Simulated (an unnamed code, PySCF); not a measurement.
# Antifluorite K₂S: how far can PBE be trusted?

Programs: unnamed code, PySCF.

Task: For which of these properties of antifluorite K₂S does PBE miss the measurement, in which direction and by how much: lattice constant a, cohesive energy, formation enthalpy?

Result: PBE is well off the measurement for the lattice constant a (+0.97 %); formation enthalpy (+0.233 eV/atom).  In between: cohesive energy (-0.24 eV/atom).

```
property                                                PBE     LDA  PBEsol   reference  PBE less reference
------------------------------------------  ---------------  ------  ------  ----------  ------------------
lattice parameter a (Å)                               7.463   7.190   7.337      7.391*             +0.97 %
bulk modulus (GPa)                                     18.3    23.5    20.0           –                   –
cohesive energy (eV/atom)                              2.66    3.11    2.83  2.9 ± 0.03       -0.24 eV/atom
band gap (eV), at the measured cell         2.40 (indirect)    2.12    2.29           –                   –
high-frequency dielectric constant                     3.10    3.24    3.16           –                   –
static dielectric constant                             6.39    5.78    6.15           –                   –
elastic constant C11 (GPa)                             34.2    39.6    36.1           –                   –
elastic constant C44 (GPa)                             8.44    9.78    8.95           –                   –
polycrystal shear modulus (GPa)                        9.69    10.6    10.1           –                   –
formation enthalpy (eV/atom)                         -1.077  -1.150  -1.080      -1.31*      +0.233 eV/atom
direct gap at Γ (eV), at the measured cell             2.60    2.33    2.50           –                   –
```

Where no measured value is used, PBE differs from PBEsol by -8.5 % in the bulk modulus; from PBEsol by +0.11 eV in the band gap; from PBEsol by -1.9 % in the high-frequency dielectric constant; from PBEsol by +3.9 % in the static dielectric constant; from PBEsol by -5.3 % in the elastic constant C11; from PBEsol by -5.7 % in the elastic constant C44; from PBEsol by -4.1 % in the Voigt–Reuss–Hill shear modulus; from PBEsol by +0.10 eV in the direct gap at Γ.

A star marks values at room or unstated temperature without corrections; heat and zero-point motion as a rule enlarge cells and lower moduli and gaps.

Called good within 0.10 eV/atom for the cohesive energy (and 5 % of it).

Called well off beyond 0.50 eV/atom for the cohesive energy, 0.150 eV/atom for the formation enthalpy (bounds picked here from the quality of each reference); against an uncorrected reference the lattice constant a is called beyond 0.5 % where a correction would as a rule widen the miss, else beyond 3 %.

Differences are worked out from the printed values.

The references are measured values: lattice constant a temperature unstated, cohesive energy derived from tabulated measurements, formation enthalpy room temperature.

Unless a row names a cell, each level is at its own relaxed cell.

Density-functional gaps are differences of (generalised) Kohn–Sham levels.

The unnamed code's density-functional and Hartree–Fock values are scalar-relativistic unless marked +SOC, with PAW data made under PBE.

References as tabulated in Syrotyuk et al. (2015), arXiv:1510.06546; Zhang et al. (2018), doi:10.1038/s41524-018-0065-z. Worked out here from the CRC Handbook's enthalpies at 298 K, with a Debye model for the thermal and zero-point parts: K2S.
